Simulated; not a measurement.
## (Cu,Ag)2ZnSnS4: Ag3CuSn2Zn2S8

A 16-atom cell of (Cu,Ag)2ZnSnS4 started in the kesterite structure, site fractions Cu 0.250, Ag 0.750, short-range order -0.33 among the nearest mixed sites of the first mixed sublattice (0 is random, a negative value favours unlike neighbours), space group P-4 at the end, an ordered arrangement that its symmetry holds.

All values below come from PBE (plane waves to 420 eV, PAW). Spin–orbit coupling is left out. Its k-point mesh 4×4×2, Fermi–Dirac width 0.01 eV.

The volume per atom is 22.77 Å³ and the Ag–S bonds (within 1.22 times the sum of covalent radii) is 2.552 Å on average, from 2.540 to 2.560 (12). The S–Zn bonds (within 1.22 times the sum of covalent radii) is 2.375 Å on average, from 2.368 to 2.382 (8) and the S–Sn bonds (within 1.22 times the sum of covalent radii) is 2.456 Å on average, from 2.449 to 2.462 (8). The Cu–S bonds (within 1.22 times the sum of covalent radii) is 2.350 Å on average, from 2.350 to 2.350 (4) and the PBE gap over the mesh and listed points off it comes out as 0.29 eV.

```
Ag3CuSn2Zn2S8
1.0
    5.73541     0.00000     0.00000
    0.00000     5.73541     0.00000
    0.00000     0.00000    11.07592
Ag Cu Zn Sn S
3 1 2 2 8
Direct
  0.00000   0.00000   0.99242
  0.50000   0.50000   0.50758
  0.00000   0.50000   0.25000
  0.50000   0.00000   0.75000
  0.50000   0.00000   0.25000
  0.00000   0.50000   0.75000
  0.00000   0.00000   0.50553
  0.50000   0.50000   0.99447
  0.26990   0.75589   0.12544
  0.75619   0.23921   0.64017
  0.25589   0.23010   0.37456
  0.73921   0.74381   0.85983
  0.24381   0.76079   0.64017
  0.73010   0.24411   0.12544
  0.26079   0.25619   0.85983
  0.74411   0.76990   0.37456
```
